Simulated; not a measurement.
**Carrier doping in InP**

Consider InP in the zinc blende structure (space group F-43m, No. 216; a = 5.9595 Å).

Carriers are added at fixed cell with a uniform background; the Fermi–Dirac width is that of 300 K.

Calculations: unnamed code, PBE, PAW, cutoff 420 eV, no SOC.

Candidates:
(a) electrons 1.0×10^21 cm⁻³
(b) electrons 1.0×10^22 cm⁻³
(c) electrons 7.0×10^21 cm⁻³

Base values:

The gap between the host's bands is 0.44 eV.

### Question
Order them by gap between the host's bands, highest first.

### Answer
(a) electrons 1.0×10^21 cm⁻³ (0.43 eV), (c) electrons 7.0×10^21 cm⁻³ (0.37 eV), (b) electrons 1.0×10^22 cm⁻³ (0.35 eV)

Charged cell with a jellium background: band edges are those of the host's band count, and energies are not comparable with the neutral cell. No symmetry-breaking start was tried, so stability is untested.
